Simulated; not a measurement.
A structure of (SrVO3)8/(NaNbO3)2 cubic perovskite (001) superlattice on SrVO3 (NaNbO3 held in this type, which need not be the stable form; untilted, as the cell's symmetry holds it, where a distortion can lie lower) off equilibrium:

```
CELL_PARAMETERS angstrom
      3.85821     0.00000     0.00000
      0.00000     3.85821     0.00000
      0.00000     0.00000    39.05668
ATOMIC_POSITIONS crystal
  Sr 0.00000 0.00000 0.00000
  O  0.50000 0.50000 0.00000
  V  0.50000 0.50000 0.04939
  O  0.50000 0.00000 0.04939
  O  0.00000 0.50000 0.04939
  Sr 0.00000 0.00000 0.09878
  O  0.50000 0.50000 0.09878
  V  0.50000 0.50000 0.14818
  O  0.50000 0.00000 0.14818
  O  0.00000 0.50000 0.14818
  Sr 0.00000 0.00000 0.19757
  O  0.50000 0.50000 0.19757
  V  0.50000 0.50000 0.24696
  O  0.50000 0.00000 0.24696
  O  0.00000 0.50000 0.24696
  Sr 0.00000 0.00000 0.29635
  O  0.50000 0.50000 0.29635
  V  0.50000 0.50000 0.34575
  O  0.50000 0.00000 0.34575
  O  0.00000 0.50000 0.34575
  Sr 0.00000 0.00000 0.39514
  O  0.50000 0.50000 0.39514
  V  0.50000 0.50000 0.44453
  O  0.50000 0.00000 0.44453
  O  0.00000 0.50000 0.44453
  Sr 0.00000 0.00000 0.49392
  O  0.50000 0.50000 0.49392
  V  0.50000 0.50000 0.54332
  O  0.50000 0.00000 0.54332
  O  0.00000 0.50000 0.54332
  Sr 0.00000 0.00000 0.59271
  O  0.50000 0.50000 0.59271
  V  0.50000 0.50000 0.64210
  O  0.50000 0.00000 0.64210
  O  0.00000 0.50000 0.64210
  Sr 0.00000 0.00000 0.69149
  O  0.50000 0.50000 0.69149
  V  0.50000 0.50000 0.74089
  O  0.50000 0.00000 0.74089
  O  0.00000 0.50000 0.74089
  Na 0.00000 0.00000 0.79180
  O  0.50000 0.50000 0.79180
  Nb 0.50000 0.50000 0.84423
  O  0.50000 0.00000 0.84423
  O  0.00000 0.50000 0.84423
  Na 0.00000 0.00000 0.89666
  O  0.50000 0.50000 0.89666
  Nb 0.50000 0.50000 0.94909
  O  0.50000 0.00000 0.94909
  O  0.00000 0.50000 0.94909
```

The numbers are results of PBE (plane waves to 420 eV, PAW), not measurements. Spin–orbit coupling is left out; the runs are not spin-polarised. Its k-point mesh 10×10×1, Fermi–Dirac width 0.05 eV.

What forces act on the atoms (eV/Å, in the order given), and what is the pressure?


| atom | Fx | Fy | Fz |
|---|---|---|---|
| Sr1 | 0.000 | 0.000 | 0.677 |
| O2 | 0.000 | 0.000 | -0.337 |
| V3 | 0.000 | 0.000 | 1.239 |
| O4 | 0.000 | 0.000 | -0.327 |
| O5 | 0.000 | 0.000 | -0.327 |
| Sr6 | 0.000 | 0.000 | 0.083 |
| O7 | 0.000 | 0.000 | 0.052 |
| V8 | 0.000 | 0.000 | -0.128 |
| O9 | 0.000 | 0.000 | 0.002 |
| O10 | 0.000 | 0.000 | 0.002 |
| Sr11 | 0.000 | 0.000 | 0.006 |
| O12 | 0.000 | 0.000 | -0.035 |
| V13 | 0.000 | 0.000 | 0.075 |
| O14 | 0.000 | 0.000 | -0.008 |
| O15 | 0.000 | 0.000 | -0.008 |
| Sr16 | 0.000 | 0.000 | -0.002 |
| O17 | 0.000 | 0.000 | 0.004 |
| V18 | 0.000 | 0.000 | -0.030 |
| O19 | 0.000 | 0.000 | 0.003 |
| O20 | 0.000 | 0.000 | 0.003 |
| Sr21 | 0.000 | 0.000 | 0.002 |
| O22 | 0.000 | 0.000 | -0.009 |
| V23 | 0.000 | 0.000 | 0.007 |
| O24 | 0.000 | 0.000 | 0.000 |
| O25 | 0.000 | 0.000 | 0.000 |
| Sr26 | 0.000 | 0.000 | -0.002 |
| O27 | 0.000 | 0.000 | 0.035 |
| V28 | 0.000 | 0.000 | -0.024 |
| O29 | 0.000 | 0.000 | 0.002 |
| O30 | 0.000 | 0.000 | 0.002 |
| Sr31 | 0.000 | 0.000 | 0.021 |
| O32 | 0.000 | 0.000 | -0.073 |
| V33 | 0.000 | 0.000 | 0.210 |
| O34 | 0.000 | 0.000 | -0.071 |
| O35 | 0.000 | 0.000 | -0.071 |
| Sr36 | 0.000 | 0.000 | 0.499 |
| O37 | 0.000 | 0.000 | -0.180 |
| V38 | 0.000 | 0.000 | 1.799 |
| O39 | 0.000 | 0.000 | -0.414 |
| O40 | 0.000 | 0.000 | -0.414 |
| Na41 | 0.000 | 0.000 | -0.175 |
| O42 | 0.000 | 0.000 | -0.091 |
| Nb43 | 0.000 | 0.000 | -1.418 |
| O44 | 0.000 | 0.000 | 0.265 |
| O45 | 0.000 | 0.000 | 0.265 |
| Na46 | 0.000 | 0.000 | -0.355 |
| O47 | 0.000 | 0.000 | 0.989 |
| Nb48 | 0.000 | 0.000 | -2.815 |
| O49 | 0.000 | 0.000 | 0.536 |
| O50 | 0.000 | 0.000 | 0.536 |

Pressure: 1.65 GPa.
